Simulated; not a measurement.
**Au, response to strain**

The parent structure is Au in the fcc (Cu type) structure (space group Fm-3m, No. 225; a = 4.1245 Å; relaxed with 0.1 eV smearing). Axes: x, y, z lie along the cube axes.

Strains are applied to the cell and any free atomic positions relax; under biaxial strain the out-of-plane vector relaxes too.

Calculations: plane-wave PAW DFT at the r2SCAN level (unnamed code 500 eV), scalar-relativistic without spin-orbit coupling.

Notes on the quantities. pressure: mean of the normal stresses, compression positive; energy relative to the base: free energy F.

| change | volume per atom | pressure | energy relative to the base |
|---|---|---|---|
| base | 17.54 Å³ | 0.0 GPa | 0 meV/atom |
| biaxial strain −3.00 %, plane normal [001], relaxed out of plane | 17.37 Å³ | ? | +7.6 meV/atom |
| biaxial strain −2.50 %, plane normal [001], relaxed out of plane | 17.41 Å³ | 1.5 GPa | ? |
| biaxial strain −2.00 %, plane normal [001], relaxed out of plane | 17.44 Å³ | 1.0 GPa | +2.8 meV/atom |
| biaxial strain −1.50 %, plane normal [001], relaxed out of plane | ? | 0.6 GPa | +1.4 meV/atom |
| biaxial strain −1.00 %, plane normal [001], relaxed out of plane | 17.50 Å³ | 0.4 GPa | ? |
| biaxial strain −0.50 %, plane normal [001], relaxed out of plane | 17.52 Å³ | 0.2 GPa | +0.1 meV/atom |

Q: Complete the table.

A: 
- biaxial strain −3.00 %, plane normal [001], relaxed out of plane, pressure: 1.9 GPa
- biaxial strain −2.50 %, plane normal [001], relaxed out of plane, energy relative to the base: +4.8 meV/atom
- biaxial strain −1.50 %, plane normal [001], relaxed out of plane, volume per atom: 17.48 Å³
- biaxial strain −1.00 %, plane normal [001], relaxed out of plane, energy relative to the base: +0.5 meV/atom

No phonon test of stability was made.
